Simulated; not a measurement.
**BeCo (Pm-3m): band-structure transport figures**

Data:

```yaml
crystal:
  lattice:
    - [2.56625, 0.00000, 0.00000]
    - [0.00000, 2.56625, 0.00000]
    - [0.00000, 0.00000, 2.56625]
  atoms:
    - { symbol: Be, position: [0.00000, 0.00000, 0.00000] }
    - { symbol: Co, position: [0.50000, 0.50000, 0.50000] }
```

These are r2SCAN, rigid bands (plane waves, PAW, scalar-relativistic) values and carry that method's errors. Condition of this run: functional r2SCAN on the same cell. How the cell was made: cell and atoms relaxed with PBEsol. The run started spin-polarised and ended ferromagnetic, with 0.46 μB per cell.

```
Property                                                                     Value
-----------------------------------------------  ---------------------------------
density of states at the Fermi level             1.67 states/(eV·cell), both spins
bare Sommerfeld coefficient                              1.97 mJ/(mol of atoms·K²)
Drude plasma energy                                                         7.3 eV
root-mean-square Fermi velocity                                          4.5e5 m/s
resistivity times τ                                               9.2 ×10⁻²² Ω·m·s
spin polarisation of the density of states                                   -0.63
spin polarisation of the conductivity (equal τ)                              -0.18
```

A metal at this level (no band gap); rigid bands, thermally averaged at 300 K, both spins. The ferromagnetic order is imposed at its 0 K moment, whatever the Curie temperature. Spin-orbit coupling is left out. τ is one relaxation time for all states.

Formula and space group known from diffraction (Crystallography Open Database), not checked to be the room-temperature form: BeCo (Pm-3m).
